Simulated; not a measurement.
Where the default PAW files enter, the runs use the earlier of the program's two default sets.

Here is the system:

```
C
1.0
    2.50330     0.00000     0.00000
   -1.25165     2.16792     0.00000
    0.00000     0.00000     4.16897
C
4
Direct
  0.33333   0.66667   0.06281
  0.66667   0.33333   0.93719
  0.66667   0.33333   0.56281
  0.33333   0.66667   0.43719
```

Space group of this cell: P6_3/mmc. The cell is taken as given.

The numbers are results of r2SCAN (plane waves, PAW), not measurements.

The current runs along the normal of the first two printed vectors; no spin-orbit coupling. Scaled by the factor s: all lengths (ions clamped). Meshes 18×18×8 and 18×18 across the current in all rows.

| s | mean pressure (GPa) | band gap (eV) |
|---|---|---|
| 0.98 | 30.4 | 3.38 |
| 1.00 | -0.1 | 3.59 |
| 1.02 | -24.0 | ? |

Problem. Take the slope of the band gap against ln s from the two given rows, extrapolate to s = 1.02, and say what the run there gives.

Solution. Slope = (3.38 − 3.59) / ln 0.98 = 10.4 eV. The line gives 3.59 + (10.4) × ln 1.02 = 3.80 eV. The run gives 3.76 eV, slightly under the line. The shortfall is too small to size from gaps rounded to 0.01 eV.
